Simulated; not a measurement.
The parent structure is LiOsO₃ (space group R3c, No. 161; a cell from a computed database, its experimental status unchecked).

```xyz
10
Lattice="2.5148 1.4519 4.4063 -2.5148 1.4519 4.4063 0.0000 -2.9039 4.4063" Properties=species:S:1:pos:R:3 pbc="T T T"
Li     0.0000     0.0000     9.4518
Li     0.0000     0.0000     2.8423
Os     0.0000     0.0000     6.6098
Os     0.0000     0.0000     0.0002
O      0.6538    -1.4662     5.5394
O      0.9429     1.2993     5.5394
O     -1.5967     0.1669     5.5394
O     -0.9181    -1.2850     7.7426
O      1.5719    -0.1526     7.7426
O     -0.6538     1.4376     7.7426
```

Cartesian axes are those of the cell as printed.

The values are results of PBEsol, scalar-relativistic without spin-orbit coupling, not measurements.

It is then changed as follows: every lattice vector is shortened by 1.29 %, atoms relaxed at fixed cell.

Predict the stress tensor and what it implies for the stiffness.

Stress of the strained cell less that of the base (GPa, compression positive):
```
    7.0     0.0     0.0
    0.0     7.0     0.0
    0.0     0.0     7.5
```

Then B = −ΔP/(ΔV/V₀) with ΔV/V₀ = -0.0382 gives secant stiffness values (nonlinear terms included at this strain): B (at held cell shape, above the free-shape value) ≈ 188 GPa.

As a check, the harmonic strain energy ½ V₀ σ:ε is 8.4 meV/atom; the computed energy rise is 8.0 meV/atom.

Stability against distortions to lower symmetry was not tested. Starting moments died away, wholly or in part, for the base; another magnetic solution may exist. No Hubbard U is applied, and correlation can decide whether such a compound is a metal. The final runs are not spin-polarised.
